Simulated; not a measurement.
Results of r²SCAN (PAW) for MgCO3 (R-3c, No. 167).

Run with plane-wave cutoff 560 eV, 10×10×10 k mesh, Fermi–Dirac smearing 0.01 eV, scalar-relativistic PAW data made under PBE.

Properties against volume:

Shape and atoms are relaxed at each volume.

```
V (Å³/atom)  P (GPa)  direct gap at Γ (eV)  smallest gap on the k mesh (eV)   c (Å)
-----------  -------  --------------------  -------------------------------  ------
8.905           5.07                 6.485                            5.885  14.629
9.091           2.39                 6.508                            5.858  14.790
9.277          -0.01                 6.531                            5.830  14.950
9.462          -2.15                 6.553                            5.799  15.107
9.648          -4.06                 6.575                            5.766  15.263
```

The fundamental gap (5.82 eV at the equilibrium volume, with added k points) lies elsewhere than Γ–Γ.
